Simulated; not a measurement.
# What pressure 10 GPa does to ZrV2

Base system: ZrV2 in the cubic Laves (MgCu2 type) structure (space group Fd-3m, No. 227; a = 7.2568 Å).

Now apply this change: a hydrostatic pressure of 10 GPa.

Calculations: PBEsol (PAW, scalar-relativistic without spin-orbit coupling). Settings: 11×11×11 k-points, 0.05 eV Fermi–Dirac smearing.

```
quantity                             base     changed        shift
-----------------------------  ----------  ----------  -----------
volume per atom                  15.92 Å³    15.01 Å³    -0.917 Å³
density                        6.71 g/cm³  7.12 g/cm³  +0.41 g/cm³
lattice parameter a               7.257 Å     7.115 Å     -0.142 Å
shortest interatomic distance     2.566 Å     2.515 Å    -0.0502 Å
band gap                             zero        zero            –
```

Final structure:

```
ZrV2
1.0
    0.00000     3.55737     3.55737
    3.55737     0.00000     3.55737
    3.55737     3.55737     0.00000
Zr V
2 4
Direct
  0.25000   0.25000   0.25000
  0.00000   0.00000   0.00000
  0.62500   0.12500   0.62500
  0.62500   0.62500   0.62500
  0.12500   0.62500   0.62500
  0.62500   0.62500   0.12500
```

Load acts through the strain it causes; cell and atoms are relaxed under it. No phonon test of stability was made. No other phases were tried under pressure. Starting moments died away, wholly or in part, for the base; another magnetic solution may exist. The final runs are not spin-polarised.
